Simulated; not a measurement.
Starting structure for N on the 1x1 (10-10) surface of wurtzite ZnO (cut with top plane O + Zn), one in a 2x1 cell, started at the site 'top O'.

Host crystal: wurtzite ZnO, with a band gap (PBE, scalar-relativistic without spin-orbit coupling).

```
CELL_PARAMETERS angstrom
      6.55898     0.00000     0.00000
      0.00000     5.29379     0.00000
      0.00000     0.00000    28.50000
ATOMIC_POSITIONS crystal
  O  0.25000 0.37743 0.33452
  O  0.75000 0.37743 0.33452
  Zn 0.25000 0.03125 0.34633
  Zn 0.75000 0.03125 0.34633
  O  0.00000 0.87215 0.36753
  O  0.50000 0.87215 0.36753
  Zn 0.00000 0.49479 0.36289
  Zn 0.50000 0.49479 0.36289
  O  0.00000 0.37176 0.43285
  O  0.50000 0.37176 0.43285
  Zn 0.00000 0.99599 0.43628
  Zn 0.50000 0.99599 0.43628
  O  0.25000 0.87015 0.46746
  O  0.75000 0.87015 0.46746
  Zn 0.25000 0.49048 0.46515
  Zn 0.75000 0.49048 0.46515
  O  0.25000 0.37015 0.53254
  O  0.75000 0.37015 0.53254
  Zn 0.25000 0.99048 0.53485
  Zn 0.75000 0.99048 0.53485
  O  0.00000 0.87176 0.56715
  O  0.50000 0.87176 0.56715
  Zn 0.00000 0.49599 0.56372
  Zn 0.50000 0.49599 0.56372
  O  0.00000 0.37215 0.63247
  O  0.50000 0.37215 0.63247
  Zn 0.00000 0.99479 0.63711
  Zn 0.50000 0.99479 0.63711
  O  0.25000 0.87743 0.66548
  O  0.75000 0.87743 0.66548
  Zn 0.25000 0.53125 0.65367
  Zn 0.75000 0.53125 0.65367
  N  0.25000 0.87743 0.71461
```

These are PBE (plane waves to 420 eV, PAW) values and carry that method's errors.

Slab: 33 atoms, 9.4 Å thick at the start under the adsorbate (thin: gaps and levels are the slab's own); k 3x4x1, smearing 0.01 eV, dipole-corrected; 16 atoms held, the rest relaxed; start symmetry kept, larger cells not searched; spin-polarised, no spin-orbit, no U, no dispersion correction. Held atoms (counted from 1): 1, 2, 3, 4, 5, 6, 7, 8, 9, 10, 11, 12, 13, 14, 15, 16.

Which atoms move most when this structure relaxes, how far, and what energy is gained?

the energy falls by 1.65 eV; the adsorbate paired with a surface O atom. The run ends with a moment of 1.2 μB a cell, a value that depends on the mesh. At the end it is bonded to O + Zn. In PBE it is, or lies within 0.03 eV of, the lowest of the starts that converged. Moves over a fifth of the largest (Å, atoms counted from 1):

| atom | Δx | Δy | Δz |
|---|---|---|---|
| Zn31 | 0.00 | -0.38 | 0.47 |
| N33 | 0.00 | -0.53 | -0.24 |
| O29 | 0.00 | 0.45 | 0.19 |
| Zn27 | -0.10 | 0.03 | -0.10 |
| Zn28 | 0.10 | 0.03 | -0.10 |

Path of the relaxation:

| step | E − E_final (eV) |
|---|---|
| 1 | 1.653 |
| 2 | 1.362 |
| 4 | 0.593 |
| 5 | 0.442 |
| 7 | 0.056 |
| 8 | 0.016 |
| 10 | 0.000 |
| 11 | 0.000 |
